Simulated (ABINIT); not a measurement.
Converging the plane-wave cutoff: CuF (F-43m, 2 atoms in the cell)

```
CuF
1.0
    0.00000     2.41604     2.41604
    2.41604     0.00000     2.41604
    2.41604     2.41604     0.00000
Cu F
1 1
Direct
  0.00000   0.00000   0.00000
  0.25000   0.25000   0.25000
```

Method: PBEsol, PAW (JTH v2.0 PBE PAW, files made for PBE) (plane waves; ABINIT).

Base settings: pseudos = [Cu.GGA_PBE-JTH.xml, F.GGA_PBE-JTH.xml]; ecut = 30 Ha; pawecutdg = 60 Ha; ixc = -116133; occopt = 7; tsmear = 0.00367493 Ha; ngkpt = 4 4 4; nshiftk = 1; shiftk = 0 0 0; potentials = JTH v2.0 PBE PAW.

Moved along: pawecutdg.

The second cell is the first with its lattice scaled by 0.98.

The mesh stays at the base's, so the ladder's end is converged at best in this setting alone.

Only quantities that move along the ladder and can be compared are tabulated.

These are the values that this program gave, and no reference: the one-centre exchange-correlation terms come from a truncated expansion.

The count of work is k-points × plane waves × bands × iterations; it is no time. 

The starting cell comes from a database of computed structures (which also holds hypothetical and non-ambient phases and stackings), without a prior relaxation at this level. Its lattice was rescaled by up to half a per cent. Spin polarisation is off, so a magnetic state, if there is one, cannot be reached. The potentials were made for another functional than the one used. In the base run, with a pressure of about -3 GPa the cell is away from its equilibrium volume at this level. The run gives no clean gap (levels at the Fermi energy touch, overlap or are partly filled at this smearing), which alone does not show that the compound is a metal. Without a gap this mesh is coarse (it stands for a supercell whose shortest vector is 14 Å).

| ecut | free energy less the last step's (meV/atom) | energy of the compressed cell less the first (meV/atom) | pressure (GPa) | count of work / last |
|---|---|---|---|---|
| 10 Ha | 4562.93 | 75.23 | -209.03 | 0.039 |
| 12 Ha | 1507.09 | 30.72 | -72.71 | 0.059 |
| 14 Ha | 587.50 | -12.17 | -29.96 | 0.075 |
| 15 Ha | 386.28 | -7.02 | -20.84 | 0.078 |
| 16 Ha | 257.90 | -1.81 | -15.06 | 0.089 |
| 18 Ha | 118.00 | -0.56 | -8.52 | 0.11 |
| 21 Ha | 46.78 | -1.72 | -3.97 | 0.15 |
| 24 Ha | 34.20 | -2.50 | -2.88 | 0.18 |
| 27 Ha | 27.25 | -2.56 | -3.16 | 0.19 |
| 30 Ha | 16.57 | -2.53 | -3.35 | 0.22 |
| 33 Ha | 7.98 | -2.53 | -3.10 | 0.24 |
| 36 Ha | 3.87 | -2.59 | -2.78 | 0.32 |
| 40 Ha | 2.58 | -2.61 | -2.57 | 0.38 |
| 45 Ha | 2.13 | -2.69 | -2.62 | 0.45 |
| 52 Ha | 0.92 | -2.68 | -2.62 | 0.56 |
| 60 Ha | 0.22 | -2.60 | -2.59 | 0.73 |
| 72 Ha | 0.00 | -2.62 | -2.56 | 1.0 |

Coarsest ecut that holds the free energy within 5 meV/atom of the last step, with all finer ones: 36 Ha, at 0.32 of the last step's count of work; the step before is off by 8.0 meV/atom.

Coarsest ecut that holds the pressure within 1 GPa of the last step, with all finer ones: 24 Ha, at 0.18 of the last step's count of work; the step before is off by 1.4 GPa.

Coarsest ecut that holds the energy of the compressed cell less the first within 1 meV/atom of the last step, with all finer ones: 21 Ha, at 0.15 of the last step's count of work; the step before is off by 2.1 meV/atom.

The energy difference between the two cells stays within 1 meV/atom of the last step's from 21 Ha on, the total only from 52 Ha on: much of the error is common to both cells and cancels.

At the lowest cutoff the pressure lies 206 GPa under the last step's, the usual sign of Pulay stress in an incomplete plane-wave basis.
